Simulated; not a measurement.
# BN (P6₃/mmc, No. 194, 4 atoms in the cell; start mp-7991): band gap by level of theory

No measured value is used here.

```
level (code)           value (eV)
----------------  ---------------
HSE06    5.39 (indirect)
PBE0     6.13 (indirect)
r²SCAN0  6.20 (indirect)
```

Computed values are for a static lattice.  This is layered BN with N above N in neighbouring layers, not the usual stacking of hexagonal BN (B above N). Values are at the PBEsol cell (a = 2.50 Å, c = 8.06 Å, two layers); PBEsol lacks long-range dispersion, so the layers lie too far apart, which can shift the gap. Cutoffs differ between the levels. The program's density-functional and Hartree–Fock values are scalar-relativistic unless marked +SOC, with PAW data made under PBE.

A start named mp-… is a Materials Project structure, which need not be a measured phase.

The program is an electronic-structure code.
